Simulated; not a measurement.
Consider CrGe (space group P2_13, No. 198; a = 4.700 Å; ferromagnetic; a cell from a computed database, its experimental status unchecked).

Calculations: PBEsol (PAW, without spin-orbit coupling).

For the base:

* **Lattice parameter a**: 4.700 Å
* **Band gap**: zero
* **Magnetic state**: ferromagnetic

It is then changed as follows: cell and atoms relaxed at a pressure of 0.3 GPa.

### Question
What happens to the lattice parameter a?

### Answer
The lattice parameter a shrinks by 0.003 Å (4.700 Å → 4.697 Å).

### Question
Estimate the effect on the band gap.

### Answer
The band gap stays zero.

### Question
What happens to the magnetic state?

### Answer
The magnetic state remains ferromagnetic.

The magnetic state is the one reached from the starting moments; the real material's order can differ, and small cells can't hold many antiferromagnetic ones. Load acts through the strain it causes; cell and atoms are relaxed under it. Stability against distortions was not tested.
